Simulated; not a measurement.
Output of an unnamed-code run (abridged):

```
WARN the atoms were moved onto the symmetric positions of the space group found under crystal.symmetry.tolerance 1.0e-5 (fractional …
WARN dft: RAYON_NUM_THREADS=1 ignored (pool sized by the plan → 1); use --threads N
Pseudopotentials: kind: paw
Pseudopotential: Fe, paw, valence charge 16
Pseudopotential: Ge, paw, valence charge 14
Crystal: 12 atoms, lattice volume = 431.340 Å³
Basis set: ecut = 420.4159175005146 eV, 8425 PW (Γ)
Bands: 123, of which v1, the nominal top of the filled ones, is band 90 counted from 1 (89 counted from 0)
Symmetry: 12 space group operations
Space group: P6mm (ITA 183), of the structure as read, at distance tolerance 7.6e-5 Å
Magnetic group: BNS 183.185 (UNI 1415), of the structure as read, at distance tolerance 7.6e-5 Å
k-points: 4 of 16
PAW frozen core: Fe, regenerated for the run's functional, and the local potential with it
PAW frozen core: Ge, regenerated for the run's functional, and the local potential with it
Initial density: superposition of atomic densities (neutral atoms: chi_scale 0, normalization atom)
Starting moments: Σ|m| = 24 μB on 6 of 12 sites
Initial wavefunctions: pseudopotential atomic-orbital guess
Eigensolver: davidson
Functional: x = slater, c = lda
SCF iter   1: F=—  HF=-51813.416191 eV  |F-HF|=—  |Δ(HF+E_count)|=         —  Δρ=1.02e-1 (↑1.02e-1 ↓8.00e-2)  dr2=1.12e1  dr2_m=3.17e1  M=10.187 μB ∫|m|=11.612 μB  β_m=0.30  ethr=3.10e-3  ⟨swp⟩=9.1  Hψ=4803  notcnv=0  defer=19
Mixer restart at iter 1: flushing history
all-band conjugate gradients solve this SCF's bands
preconditioner: auto → LDOS
spin=Collinear: LDOS preconditioning applied to the charge; magnetization (m = ρ↑ − ρ↓) channel mixes plain (no charge-response kernel on spin).
SCF iter   2: F=—  HF=-51810.670437 eV  |F-HF|=—  |Δ(HF+E_count)|=    2.75e0  Δρ=6.50e-2 (↑6.50e-2 ↓5.90e-2)  dr2=3.27e0  dr2_m=1.49e1  M=10.298 μB ∫|m|=11.733 μB  β_m=0.59  ethr=3.10e-3  ⟨swp⟩=2.2  Hψ=1546  notcnv=0  defer=107
   [... lines left out ...]
iter 18 met the thresholds in force, and the SCF goes on: an eigenvalue changes by 5.48 meV, over its tolerance of 1.00 meV (output.eigenvalues, Limitations)
SCF iter  18: F=-51811.860031 eV  HF=-51811.860031 eV  |F-HF|=7.42e-10  |Δ(HF+E_count)|=  8.00e-11  Δρ=1.55e-7 (↑3.09e-8 ↓1.55e-7)  dr2=6.99e-10  dr2_m=1.82e-11  M=9.459 μB ∫|m|=10.817 μB  β_m=1.00  ethr=1.00e-12  ⟨swp⟩=1.0  Hψ=2000  notcnv=0  κ⁻¹=4.3e-4(r=4)
iter 19 met the thresholds in force, and the SCF goes on: an eigenvalue changes by 1.83 meV, over its tolerance of 1.00 meV (output.eigenvalues, Limitations)
SCF iter  19: F=-51811.860031 eV  HF=-51811.860031 eV  |F-HF|=5.46e-10  |Δ(HF+E_count)|=  7.28e-12  Δρ=1.42e-7 (↑4.25e-8 ↓1.42e-7)  dr2=5.23e-10  dr2_m=1.01e-11  M=9.459 μB ∫|m|=10.817 μB  β_m=1.00  ethr=1.00e-12  ⟨swp⟩=1.2  Hψ=2086  notcnv=0  κ⁻¹=1.9e-4(r=5)
SCF iter  20: F=-51811.860031 eV  HF=-51811.860031 eV  |F-HF|=2.47e-10  |Δ(HF+E_count)|=  1.09e-10  Δρ=5.69e-8 (↑1.89e-8 ↓5.69e-8)  dr2=9.51e-11  dr2_m=1.58e-12  M=9.459 μB ∫|m|=10.817 μB  ethr=1.00e-12  ⟨swp⟩=1.1  Hψ=2041  notcnv=0
SCF 1 converged in 20 iterations: F = -51811.860031 eV  dr2 = 9.51e-11
this state was not tested for a lower state beside it, because too few of the mixer's solves of this state at the end of the SCF gave a reading for the test …
SCF converged after 20 iterations
an eigenvalue changed by more than its tolerance at an iteration that met the thresholds in force, so the SCF went on 6 times, its first undamped step at …
Magnetization: 9.4591 μB (94.7296 up, 85.2704 down)
Absolute magnetization: 10.8220 μB (∫|ρ↑−ρ↓|, with the PAW one-centre terms)
Spin contamination: 0.3470 ħ² per cell (⟨S²⟩ above its minimum at these occupations)
Per-site moments (μB) at R_I (Å): [(1.3675039780414822, 1.0256013065493201), (1.3675039780414813, 1.0256013065493201), (1.367503978041481, 1.0256013065493201), (-0.05879921946349002, 1.0256013065493201), (-0.028968629428068982, 1.0315154854132358), [...]
Free energy (F): -51811.860031 eV
Harris-Foulkes:  -51811.860031 eV  (|F-HF|=2.47e-10)
Internal energy: -51811.571830 eV  (E = F + TS)
E sigma→0 (E₀):  -51811.715930 eV
Entropy (-TS):   -0.288200 eV (-24.017 meV/atom)
Fermi energy:    2.700595 eV
--- Per-component energies (eV) ---
  E_band       = -4156.926974
  E_kinetic    = 2782.565247
  E_local      = -198267.790729  (includes V_loc(G=0)·N_el)
  E_nonlocal   = 3858.362675
  E_hartree    = 96226.640876
  E_xc         = -1151.745485
  E_vxc        = -1297.332184  (∫ρ·V_xc dr)
  E_paw        = -19477.404970  (= ΣΔE_a)
  E_vpaw       = -3686.019912  (= ΣTr[D̂ρ^β])
  E_aug_tail   = 0.006561  (compensation charges beyond the density's cutoff)
  E_ewald      = 64203.934824
  E_core_change = 13.859171  (= ΣΔE_core)
  E_smearing   = -0.288200  (= −TS)
  E_closure    = 0.000000  (closes the sum)
  Σ components = -51811.860031   (vs F -51811.860031, Δ=0.00e0)
--- Forces (eV/Å), atoms counted from 1 ---
  atom   1  Fe     0.00000000     0.00000000     0.22473088
  atom   2  Fe     0.00000000     0.00000000     0.22473088
   [... lines left out ...]
  max |Σ_I F_I| component: 3.57e-4 eV/Å
--- Stress (GPa, compression-positive) ---
       -6.558553       0.000000       0.000000
        0.000000      -6.558553       0.000000
        0.000000       0.000000      -3.962680
  P = ⅓ Tr σ = -5.6933 GPa (-56.933 kbar)
  The stress holds the Pulay correction. Without it, at fixed plane waves, as pw.x and ABINIT print it: P = -5.7294 GPa
--- Band table (eV; the first three rows and the last of 8) ---
  k-point 0 ↑: bands = ["-84.3780", "-84.3318", "-84.3318", "-84.2915", "-84.2442", "-84.2442", "-51.0063", "-50.9241", "-50.9241", "-50.9126", "-50.8476", "-50.8103", "-50.8103", "-50.8075", "-50.8075", "-50.7719", "-50.7067", "-50.6634", [...]
  k-point 1 ↑: bands = ["-84.3721", "-84.3377", "-84.3318", "-84.2855", "-84.2502", "-84.2442", "-50.9688", "-50.9232", "-50.9005", "-50.8698", "-50.8425", "-50.8126", "-50.8087", "-50.8075", "-50.7895", "-50.7833", "-50.7012", "-50.6689", [...]
  k-point 2 ↑: bands = ["-84.3626", "-84.3472", "-84.3318", "-84.2758", "-84.2600", "-84.2442", "-50.9232", "-50.9188", "-50.8576", "-50.8342", "-50.8266", "-50.8209", "-50.8075", "-50.8013", "-50.7904", "-50.7313", "-50.7266", "-50.7128", [...]
  k-point 3 ↓: bands = ["-82.7631", "-82.7465", "-82.7300", "-82.2253", "-82.2088", "-82.1923", "-49.4129", "-49.3460", "-49.2755", "-49.2692", "-49.2386", "-49.2232", "-49.2078", "-49.1980", "-49.1658", "-48.8727", "-48.8553", "-48.7841", [...]
```

The structure:

```
CELL_PARAMETERS angstrom
      4.97261     0.00000     0.00000
     -2.48631     4.30641     0.00000
      0.00000     0.00000    20.14279
ATOMIC_POSITIONS crystal
  Fe 0.50000 0.00000 0.44917
  Fe 0.50000 0.50000 0.44917
  Fe 0.00000 0.50000 0.44917
  Ge 0.00000 0.00000 0.44917
  Ge 0.33333 0.66667 0.34752
  Ge 0.66667 0.33333 0.34752
  Fe 0.50000 0.00000 0.65248
  Fe 0.50000 0.50000 0.65248
  Fe 0.00000 0.50000 0.65248
  Ge 0.00000 0.00000 0.65248
  Ge 0.33333 0.66667 0.55083
  Ge 0.66667 0.33333 0.55083
```
Moments meant for the start (each program seeds them in its own way; μB, in the order of the atoms Fe Fe Fe Ge Ge Ge Fe Fe Fe Ge Ge Ge): 4.0 4.0 4.0 0.0 0.0 0.0 4.0 4.0 4.0 0.0 0.0 0.0.

Task: Reconstruct the input of this run.

Result: Other spellings and defaults could give the same log, and not every line can be read from it. The input that was run (DFT, LDA (PW92), plane waves, default PAW files made with PBE):

Unnamed-code input:
```yaml
crystal:
  lattice:
    - [4.972612, 0.000000, 0.000000]
    - [-2.486306, 4.306409, 0.000000]
    - [0.000000, 0.000000, 20.142789]
  atoms:
    - { symbol: Fe, position: [0.500000, 0.000000, 0.449173], spin: 4.0 }
    - { symbol: Fe, position: [0.500000, 0.500000, 0.449173], spin: 4.0 }
    - { symbol: Fe, position: [0.000000, 0.500000, 0.449173], spin: 4.0 }
    - { symbol: Ge, position: [0.000000, 0.000000, 0.449173] }
    - { symbol: Ge, position: [0.333333, 0.666667, 0.347519] }
    - { symbol: Ge, position: [0.666667, 0.333333, 0.347519] }
    - { symbol: Fe, position: [0.500000, 0.000000, 0.652481], spin: 4.0 }
    - { symbol: Fe, position: [0.500000, 0.500000, 0.652481], spin: 4.0 }
    - { symbol: Fe, position: [0.000000, 0.500000, 0.652481], spin: 4.0 }
    - { symbol: Ge, position: [0.000000, 0.000000, 0.652481] }
    - { symbol: Ge, position: [0.333333, 0.666667, 0.550827] }
    - { symbol: Ge, position: [0.666667, 0.333333, 0.550827] }
basis:
  ecutwfc: 30.9 Ry
kpoints:
  mp_grid: { grid: [4, 4, 1] }
hamiltonian:
  xc: lda
  pseudopotentials: { kind: paw }
magnetization:
  spin_polarized: true
scf:
  occupations: { method: fermi_dirac, width: 0.0073 Ry }
output:
  forces: true
  eigenvalues: true
  stress: true
```

The starting cell comes from a database of computed structures (which also holds hypothetical and non-ambient phases and stackings), without a prior relaxation at this level. The slab is cut from that crystal, and its faces are unrelaxed. Its lattice was rescaled by up to half a per cent. The magnetic order is the one reached from the typed start; others were not searched systematically. The two faces of this cut differ, and no dipole correction was used. Forces in this geometry exceed 1 eV/Å.

The unnamed code is a quantum-chemistry and plane-wave program.
